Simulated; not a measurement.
# NH2 on the 1x1 (111) surface of fcc Ag, one in a 2x2 cell, started at the site 'hollow Ag-Ag-Ag over Ag at depth 4.7 Å'

Computed with r2SCAN, at the PBE geometry and the start's symmetry (plane waves to 500 eV, PAW).

Set-up: 19 atoms, 7.1 Å thick at the start under the adsorbate (thin: gaps and levels are the slab's own); mesh 6x6x1; 0.1 eV smearing; dipole correction on; single point; on the structure that PBE left under its start's symmetry; spin-polarised, no spin-orbit, no U, no dispersion correction. The starting moment vanished. The program's check for a lower electronic state was not made. At the end it is bonded to Ag. In PBE it is, or lies within 0.03 eV of, the lowest of the starts that converged; the order may differ at this level.

```yaml
adsorption energy against NH3(g) − ½ H2(g) at the same level: 0.91 eV
work_function_of_the_top_face: 3.87 eV
change_of_the_work_function: -0.54 eV
change_of_the_step_from_the_bottom_to_the_top_vacuum_level_against_the_clean_slab: -0.55 eV
height of the binding atom over the mean of the host atoms within 0.3 Å of the top one: 1.727 Å
magnetic_moment_of_the_cell: 0.00 μB
nearest_host_atoms_of_the_binding_atom: Ag at 2.21 Å, Ag at 2.53 Å, Ag at 2.53 Å
cost: roughly 13 core-minutes
```

A negative adsorption energy means that the adsorbate is more stable on the surface than in its reference.
